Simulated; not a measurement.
A self-consistent single point of Fe3Pt (P4mm, 4 atoms in the cell) with the unnamed code.

Level of theory: LDA (PW92), default PAW files made with PBE (plane waves; the unnamed code).

```
Fe3Pt
1.0
    3.73210     0.00000     0.00000
    0.00000     3.73210     0.00000
    0.00000     0.00000     3.73210
Fe Pt
3 1
Direct
  0.01340   0.50000   0.50000
  0.50000   0.00000   0.50000
  0.50000   0.50000   0.00000
  0.00000   0.00000   0.00000
```
Moments meant for the start (each program seeds them in its own way; μB, in the order of the atoms Fe Fe Fe Pt): 4.0 4.0 4.0 1.0.

Reference input (self-consistent single point, DFT, LDA (PW92), plane waves, default PAW files made with PBE): basis.ecutwfc = 420 eV; kpoints.mp_grid.grid = 7 7 7; hamiltonian.xc = lda; hamiltonian.pseudopotentials = {kind: paw} (the program's default PAW files); magnetization.spin_polarized = true; scf.occupations.method = fermi_dirac; scf.occupations.width = 0.1 eV. This run's input differs from it in these lines:

Unnamed-code input:
```diff
@@ -15,3 +15,3 @@
   mp_grid:
-    grid: [7, 7, 7]
+    grid: [12, 12, 12]
 hamiltonian:
@@ -25,3 +25,3 @@
     method: fermi_dirac
-    width: 0.1 eV
+    width: 0.01 eV
 output:
```

Output (repeated stretches shortened):

```
SCF iter   1: F=—  HF=-25505.106592 eV  |F-HF|=—  |Δ(HF+E_count)|=         —  Δρ=1.43e-1 (↑1.43e-1 ↓8.13e-2)  dr2=5.21e0  dr2_m=5.21e0  M=8.030 μB ∫|m|=8.121 μB  β_m=0.30  ethr=3.10e-3  ⟨swp⟩=5.8  Hψ=64683  notcnv=0
Mixer restart at iter 1: flushing history
all-band conjugate gradients solve this SCF's bands
preconditioner: auto → Kerker (q_TF=auto, 2.839 Å⁻¹)
spin=Collinear: Kerker preconditioning applied to the charge; magnetization (m = ρ↑ − ρ↓) channel mixes plain (no charge-response kernel on spin).
   [... lines left out ...]
SCF iter  13: F=—  HF=-25504.577294 eV  |F-HF|=—  |Δ(HF+E_count)|=   5.65e-9  Δρ=9.61e-6 (↑4.58e-6 ↓9.61e-6)  dr2=1.14e-7  dr2_m=3.88e-9  M=8.095 μB ∫|m|=8.345 μB  β_m=0.95  ethr=2.85e-11  ⟨swp⟩=2.0  Hψ=22107  notcnv=0  defer=2282
SCF iter  14: F=-25504.577294 eV  HF=-25504.577294 eV  |F-HF|=4.36e-9  |Δ(HF+E_count)|=   5.24e-9  Δρ=1.94e-6 (↑1.63e-6 ↓1.94e-6)  dr2=4.52e-9  dr2_m=2.89e-10  M=8.095 μB ∫|m|=8.345 μB  ethr=2.85e-11  ⟨swp⟩=7.4  Hψ=78609  notcnv=0
SCF 1 converged in 14 iterations: F = -25504.577294 eV  dr2 = 4.52e-9
Magnetization: 8.0951 μB (37.0476 up, 28.9524 down)
Absolute magnetization: 8.3463 μB (∫|ρ↑−ρ↓|, with the PAW one-centre terms)
Spin contamination: 0.1480 ħ² per cell (⟨S²⟩ above its minimum at these occupations)
Per-site moments (μB) at R_I (Å): [(2.598866276474399, 1.0740987933223498), (2.5997394512457435, 1.0740987933223498), (2.5997394512457466, 1.0740987933223498), (0.35710380355329235, 1.0885835357261655)]
Free energy (F): -25504.577294 eV
Internal energy: -25504.575508 eV  (E = F + TS)
E sigma→0 (E₀):  -25504.576401 eV
Entropy (-TS):   -0.001786 eV (-0.447 meV/atom)
Fermi energy:    18.510896 eV
--- Forces (eV/Å), atoms counted from 1 ---
  atom   1  Fe    -0.19039495     0.00000000     0.00000000
  atom   2  Fe     0.13507974    -0.00000000     0.00000000
   [... lines left out ...]
  atom   4  Pt    -0.07975943    -0.00000000     0.00000000
--- Stress (GPa, compression-positive) ---
      -16.584394      -0.000000       0.000000
       -0.000000     -16.526200       0.000000
        0.000000       0.000000     -16.526200
  P = ⅓ Tr σ = -16.5456 GPa (-165.456 kbar)
  The stress holds the Pulay correction. Without it, at fixed plane waves, as pw.x and ABINIT print it: P = -16.6639 GPa
```

The run converged in 14 iterations. Against the reference run the free energy rises by 22.3 meV/atom, the pressure goes from -16.96 to -16.55 GPa, the largest force hardly changes (0.192 to 0.190 eV/Å) and the size of the net moment goes from 1.99 to 2.02 μB/atom.

The starting cell comes from a database of computed structures (which also holds hypothetical and non-ambient phases and stackings), without a prior relaxation at this level. Its lattice was rescaled by up to half a per cent. One atom was moved a little off its site on purpose. The magnetic order is the one reached from the typed start; others were not searched systematically. With a pressure of about -17 GPa the cell is away from its equilibrium volume at this level. The unnamed code's pressure includes its estimate of the finite-basis (Pulay) stress.

Cost on one core of a shared machine: roughly 2 min.
